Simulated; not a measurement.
spinel MgAl2O4: the defect Ga on the Al site

All values below come from PBE, PAW (plane waves to 420 eV). A 1×1×1 supercell of 56 sites was used; the energies come from a 2×2×2 Γ-centred sampling of its zone. Site at the start: the Al site. Charged cells carry a point-charge image correction with potential alignment at far atoms. Dielectric constants: PBE linear response of the host. These values are not converged in cell size to better than tenths of an eV.  Spin–orbit coupling is left out. Each state is the lowest found from its start.

```json
[
 {"charge": "+1*", "moment (μB)": "quenched", "point group": "–", "largest move off a lattice site (Å)": "0.07", "image correction with alignment (eV)": "–"},
 {"charge": "0", "moment (μB)": "not spin-polarised", "point group": "D3d", "largest move off a lattice site (Å)": "0.07", "image correction with alignment (eV)": "0.00"},
 {"charge": "−1*", "moment (μB)": "quenched", "point group": "D3d", "largest move off a lattice site (Å)": "0.19", "image correction with alignment (eV)": "–"}
]
```

* At this level the carrier isn't localised at the defect: at charge +1 holes occupy the valence band; at charge −1 electrons occupy the conduction band. Such a state is shallow or no state of the defect, and this cell gives it no level.

Point groups are those of the whole cell at tolerances of 0.03 and 0.1 Å ("near" where only the looser one holds); none is given for unsettled states.

Starting moments that weren't kept: charge +1 began with 1 μB and ended with 0.0; charge −1 began with 1 μB and ended with 0.0.

Flagged in the runs: a doubtful potential alignment, a host whose relaxation on this sampling wasn't shown to rest.

All states together cost roughly 29 core-minutes.
